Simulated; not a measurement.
## Si on the Sn site in rutile SnO2

Calculation: PBE, PAW (plane waves to 420 eV). A 2×2×3 supercell of 72 sites was used; the energies come from a 2×2×2 shifted sampling of its zone. Site at the start: the Sn site. Finite-size correction: monopole term and site-potential alignment. Dielectric constants: PBE linear response of the host. Host gap at this level: 0.68 eV. These values are not converged in cell size to better than tenths of an eV. Levels are measured in PBE's own, too narrow, gap. Spin–orbit coupling is left out; it matters little here, as the band edges are mainly O 2p and Sn 5s. Each state is the lowest found from its start.

Formation energies E_f are given with the Fermi level at the valence-band maximum. Chemical conditions: O-rich (Δμ(Sn) = -4.88 eV, Δμ(Si) = -8.35 eV, bounded by alpha cristobalite; only phases computed here count, gases as isolated molecules at 0 K); Sn-rich (Δμ(Sn) = -0.25 eV, Δμ(Si) = -3.72 eV, bounded by litharge SnO, alpha cristobalite; only phases computed here count, gases as isolated molecules at 0 K). Reference phases: Si: silicon, Sn: beta tin.

| charge | moment (μB) | largest move off a lattice site (Å) | image correction with alignment (eV) | E_f, O-rich (eV) | E_f, Sn-rich (eV) |
|---|---|---|---|---|---|
| +1* | 1.0 | 0.24 | – | – | – |
| 0 | not spin-polarised | 0.23 | 0.00 | 1.97 | 1.97 |
| −1* | quenched | 0.23 | – | – | – |

* At this level the carrier isn't localised at the defect: at charge +1 holes occupy the valence band; at charge −1 electrons occupy the conduction band. Such a state is shallow or no state of the defect, and this cell gives it no level.

Starting moments that weren't kept: charge −1 began with 1 μB and ended with 0.0.

Flagged in the runs: a doubtful potential alignment, a host whose relaxation on this sampling wasn't shown to rest, a strain field that reaches the edge of the cell.

All states together cost around 50 core-minutes (rough).
